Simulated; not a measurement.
Start of a relaxation of HfS2 on HfS2 on HfS2 (HfS2 octahedral (1T); facing atoms over hollows or bridges):

```
CELL_PARAMETERS angstrom
      3.61773     0.00000     0.00000
     -1.80887     3.13305     0.00000
      0.00000     0.00000    32.90000
ATOMIC_POSITIONS crystal
  S  0.66667 0.33333 0.27356
  Hf 0.00000 0.00000 0.31763
  S  0.33333 0.66667 0.36170
  S  0.00000 0.00000 0.45593
  Hf 0.66667 0.33333 0.50000
  S  0.33333 0.66667 0.54407
  S  0.66667 0.33333 0.63830
  Hf 0.00000 0.00000 0.68237
  S  0.33333 0.66667 0.72644
```

Level of theory: PBE+D3(BJ) (plane waves to 420 eV, PAW). Scalar-relativistic, without spin–orbit coupling. Its k-point mesh 9×9×1, Fermi–Dirac width 0.01 eV. A dipole correction is on.

Held fixed: the whole cell; free forces relaxed under 0.012 eV/Å.

What does it relax into, and how much energy is released?

The energy falls by 0.010 eV, and the end has space group P3m1, which the start had and the run cannot lower; the largest move of an atom within the cell is 0.148 Å (S7).

```
CELL_PARAMETERS angstrom
      3.61773     0.00000     0.00000
     -1.80887     3.13305     0.00000
      0.00000     0.00000    32.90000
ATOMIC_POSITIONS crystal
  S  0.66667 0.33333 0.27786
  Hf 0.00000 0.00000 0.32208
  S  0.33333 0.66667 0.36621
  S  0.00000 0.00000 0.45589
  Hf 0.66667 0.33333 0.49999
  S  0.33333 0.66667 0.54411
  S  0.66667 0.33333 0.63378
  Hf 0.00000 0.00000 0.67791
  S  0.33333 0.66667 0.72215
```
